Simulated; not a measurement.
For SiF4 (I-43m, No. 217, 5 atoms in the cell), PBE (PAW) gives:

| Item | Result |
|---|---|
| cohesive energy | 4.99 eV/atom |
| band gap at the measured cell | 7.96 eV |

**Question.** What does HSE06 (PAW) give for the same quantities?

**Answer.** 
- cohesive energy: 4.86 eV/atom (falls by 0.13 eV/atom)
- band gap at the measured cell: 10.29 eV (grows by 2.33 eV)

Changes are worked out from the printed values.

The cohesive energies are at each level's own relaxed cell (PBE 19.49, HSE06 18.46 Å³/atom). Both cells are far larger than the measured one (16.26 Å³/atom): SiF4 is a soft molecular crystal held together largely by dispersion, which neither functional describes properly. The two volumes should not be compared closely, since the cutoffs differ (PBE 520 eV, HSE06 460 eV) and a small error in the stress shifts the volume of so soft a crystal visibly.

Density-functional gaps are differences of (generalised) Kohn–Sham levels.

Caveats: the relaxation could not lower the start's symmetry, so the cell can be a saddle point above a distorted one (PBE, HSE06). The program's density-functional and Hartree–Fock values are scalar-relativistic unless marked +SOC, with PAW data made under PBE.
